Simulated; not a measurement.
Formation energy of the bound charge states of Si vacancy + 3 H in silicon (start: the Si site; 3 H on the vacancy's neighbours; 64-site cell, 2×2×2 shifted sampling) against the Fermi level, host crystal and elements as references (Δμ(Si) = 0.00 eV, Δμ(H) = 0.00 eV; H taken from its element, since no compound that bounds it was computed at this level; only phases computed here count, gases as isolated molecules at 0 K). Method: PBE, PAW (plane waves to 420 eV).

Cell and caveats: 64-site cell; 2×2×2 shifted k-points; host gap 0.61 eV; charged states image-corrected; energies good to tenths of an eV.

Left out: charge +1 (level within 0.1 eV of a band edge or past it).

```tsv
E_F − E_VBM (eV)	q = 0	q = −1
0.00	1.87	2.38
0.08	1.87	2.31
0.15	1.87	2.23
0.23	1.87	2.15
0.30	1.87	2.08
0.38	1.87	2.00
0.46	1.87	1.93
0.53	1.87	1.85
0.61	1.87	1.77
```

Crossings of the lowest lines: (0/−1) at 0.51 eV.
